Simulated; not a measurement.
Amorphous cells of Al, O: the gap between the highest filled and lowest empty level at the zone centre, by PBE and by a single point of HSE06 on the same geometry (PBE, scalar-relativistic without spin-orbit coupling (plane waves to 420 eV, PAW); exact exchange cut at the cells' faces). The networks come from melt-quench runs on the CHGNet potential at compositions and starting densities chosen by hand, with anions pushed apart in the CHGNet dynamics, and DFT then relaxed them. The cells are small and were quenched far faster than real films, so single cells scatter. Defect or tail levels can set these gaps. The rows are the first to finish with both values and no moments.

| cell | PBE gap x (eV) | HSE06 gap y (eV) |
|---|---|---|
| A (Al30O42, 3.17 g/cm3) | 0.94 | 1.72 |
| B (Al40O60, 3.12 g/cm3) | 3.23 | 4.93 |
| C (Al24O36, 2.88 g/cm3) | 3.62 | 5.30 |
| D (Al32O48, 2.95 g/cm3) | 3.68 | 5.38 |
| E (Al48O72, 3.11 g/cm3) | 3.68 | withheld |
| F (Al32O48, 3.07 g/cm3) | 3.74 | 5.43 |

Question: Fit a straight line through the 5 full rows and predict the withheld value for E (Al48O72, 3.11 g/cm3).

Answer: Means: x = 3.042, y = 4.552. Slope = Σ(Δx Δy) / Σ(Δx²) = 7.597 / 5.682 = 1.34; the r.m.s. residual is 0.064. Prediction: 4.552 + 1.34 × (3.68 − 3.042) = 5.41. The run gave 5.39, 0.02 below the line.
